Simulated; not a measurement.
PbS, pressure series

Take PbS in the rock salt structure (space group Fm-3m, No. 225) as the base.

Space group Fm-3m (No. 225); a = 5.974 Å, b = 5.974 Å, c = 5.974 Å, α = 90.00°, β = 90.00°, γ = 90.00°

| atom | site | symmetry | x | y | z |
|---|---|---|---|---|---|
| S | 4a | m-3m | 0.0000 | 0.0000 | 0.0000 |
| Pb | 4b | m-3m | 0.5000 | 0.5000 | 0.5000 |
(The calculation used a cell of 2 atoms; values per cell refer to that cell.)

Cell and atoms are relaxed at each pressure.

All numbers come from r2SCAN (plane waves to 500 eV, PAW, spin-orbit coupling left out).

| change | band gap | density |
|---|---|---|
| base | 0.69 eV | 7.45 g/cm³ |
| pressure −2 GPa | 0.82 eV | 7.18 g/cm³ |
| pressure −1 GPa | 0.76 eV | 7.32 g/cm³ |
| pressure 3 GPa | 0.51 eV | … |
| pressure 7 GPa | … | … |
| pressure 50 GPa | zero | 10.99 g/cm³ |
| pressure 75 GPa | zero | 12.09 g/cm³ |
| pressure 100 GPa | zero | 13.01 g/cm³ |

### Question
Fill in the withheld entries from the trend.

### Answer

- pressure 3 GPa, density: 7.81 g/cm³
- pressure 7 GPa, band gap: 0.28 eV
- pressure 7 GPa, density: 8.22 g/cm³

The mesh was chosen for an insulator and is coarse for the gapless case. With Pb present, leaving out spin-orbit coupling can change the band edges. Load acts through the strain it causes; cell and atoms are relaxed under it. Whether these cells are dynamically stable was not tested. Competing high-pressure phases were not computed. The final runs are not spin-polarised. Gaps under 0.05 eV, about the width of the smearing, are given as zero. A zero or small gap of PbS under pressure 7 GPa and PbS under pressure 50 GPa can be the functional's error rather than a property of the material.

The program is a code for electronic structure.
